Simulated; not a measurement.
We look at the formation energy of SiB6 (R-3m) from the elements. Reaction: 6 B (R-3m) + Si (diamond) → SiB6 (R-3m). Negative: the products are lower in energy. The value is per atom of the solid.

SiB6 (R-3m), 14 atoms in the cell; this is a structure built by hand that this text hasn't matched to a measured one, k-point mesh 8×8×8 on the run's own vectors.
```xyz
14
Lattice="3.0513 1.7617 4.0369 -3.0513 1.7617 4.0369 0.0000 -3.5233 4.0369" Properties=species:S:1:pos:R:3 pbc="T T T"
B     -2.0942     2.3142     5.4699
B     -0.9571    -2.9708     5.4699
B      3.0513     0.6565     5.4699
B      1.6736    -0.9663     7.7496
B      0.0000     1.9325     7.7496
B     -1.6736    -0.9663     7.7496
B     -1.6736     0.9663     4.3612
B      0.0000    -1.9325     4.3612
B      1.6736     0.9663     4.3612
B      2.0942    -2.3142     6.6409
B      0.9571     2.9708     6.6409
B     -3.0513    -0.6565     6.6409
Si     0.0000     0.0000     7.2265
Si     0.0000     0.0000     4.8843
```

B (R-3m), 12 atoms in the cell, k-point mesh 8×8×8 on the run's own vectors. Conventional cell: a = b = 4.899 Å, c = 12.546 Å, α = β = 90.00°, γ = 120.00°.

Si (diamond, Fd-3m), 2 atoms in the cell, k-point mesh 10×10×10 on the run's own vectors. Conventional cell: a = 5.470 Å, b = 5.470 Å, c = 5.470 Å, α = 90.00°, β = 90.00°, γ = 90.00°.

All numbers come from an electronic-structure code, plane waves with PAW, the program's default PAW set, cutoff 420 eV. The structures are at rest with PBE. Neutral cells; Fermi-Dirac smearing of at most 0.05 eV in the solids, energies taken to zero width. A dispersion term (D3(BJ), or D4 for r2SCAN) was computed beside these levels and is taken off wherever the name lacks it. Static lattices, no vibrational contributions. No structure search was made; lower ones may exist.

Task: Estimate the value that PBE returns for this input.

Result: 0.05 eV/atom, for 6 B (R-3m) + Si (diamond) → SiB6 (R-3m).
